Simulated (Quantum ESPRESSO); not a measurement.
# Sensitivity of a calculation on Cl (Cmce, 4 atoms in the cell) to its settings

```
Cl
1.0
    2.23574    -3.11407     0.00000
    2.23574     3.11407     0.00000
    0.00000     0.00000     8.24431
Cl
4
Direct
  0.87700   0.87700   0.89700
  0.62300   0.62300   0.39700
  0.37700   0.37700   0.60300
  0.12300   0.12300   0.10300
```

Base run A: PBE, GBRV 1.5 ultrasoft (PBE) pseudopotentials run with Quantum ESPRESSO, self-consistent single point.

Its settings: ecutwfc = 40 Ry; ecutrho = 200 Ry; occupations = smearing; smearing = fd; degauss = 0.00147 Ry; potentials = {Cl: cl_pbe_v1.4.uspp.F.UPF}; K_POINTS = automatic 5 5 2 1 1 1; conv_thr = 1e-08 Ry; mixing_beta = 0.5.

The starting cell has typed, rounded lattice constants, without a prior relaxation at this level. Its lattice was rescaled by a random factor within 2.5 % of one. Another mesh or the band path of this cell gives a smaller gap, so this value is not converged in the mesh.

ΔF is the free energy per atom less that of run A. A dash stands where there is no value to compare (another energy zero or no entropy term, no result, no spin, no clean gap, or a mesh too coarse for one). Total energies depend on the potentials, the functional and any Hubbard or dispersion term, so they are compared only between runs that share all of them.

Run A gave: pressure (GPa) 0.52; largest force (eV/Å) 0.085; gap on the mesh (eV) 2.548; k-points 9.

Runs:
- B: nosym: default → true
- C: degauss: 0.00147 Ry → 0.058799 Ry
- D: ecutrho: 200 Ry → 480 Ry
- E: K_POINTS: automatic 5 5 2 1 1 1 → automatic 22 22 10 1 1 1
- F: lattice scaled by 0.985 (fractional coordinates kept, so the Cl–Cl bonds within the molecules shorten too, unlike in a relaxed crystal under pressure)
- G: K_POINTS: automatic 5 5 2 1 1 1 → automatic 4 4 2 1 1 1
- H: ecutwfc: 40 Ry → 24 Ry; ecutrho: 200 Ry → 120 Ry
- I: vdw_corr: default → grimme-d3; dftd3_version: default → 4; dftd3_threebody: default → false [PBE-D3(BJ)]
- J: input_dft: default → pw91 [PW91]
- K: ecutrho: 200 Ry → 320 Ry (set up from SSSP 1.1.2 efficiency, whose Cl potential is the same file as in A, so only ecutrho differs; ΔF not listed)

### Question
What does run E change against A?

### Answer
The free energy hardly moves (within 1 meV/atom), the pressure stays at 0.52 GPa, the largest force stays at 0.085 eV/Å and the gap on the mesh goes from 2.548 to 2.435 eV.

### Question
What does run F change against A?

### Answer
The free energy rises by 9.7 meV/atom, the pressure goes from 0.52 to 1.98 GPa, the largest force goes from 0.085 to 0.477 eV/Å and the gap on the mesh goes from 2.548 to 2.713 eV.

```tsv
run	ΔF (meV/atom)	pressure (GPa)	largest force (eV/Å)	gap on the mesh (eV)	k-points
A	0.00	0.52	0.085	2.548	9
B	0.00	0.52	0.084	2.548	25
C	-308.4	4.70	1.849	–	9
D	0.02	0.52	0.085	2.548	9
E	0.03	0.52	0.085	2.435	660
F	9.7	1.98	0.477	2.713	9
G	0.12	0.53	0.084	2.567	6
H	68.7	-1.02	0.067	2.554	9
I	–	-0.53	0.071	2.548	9
J	–	0.58	0.059	2.545	9
K	–	0.52	0.085	2.548	9
```
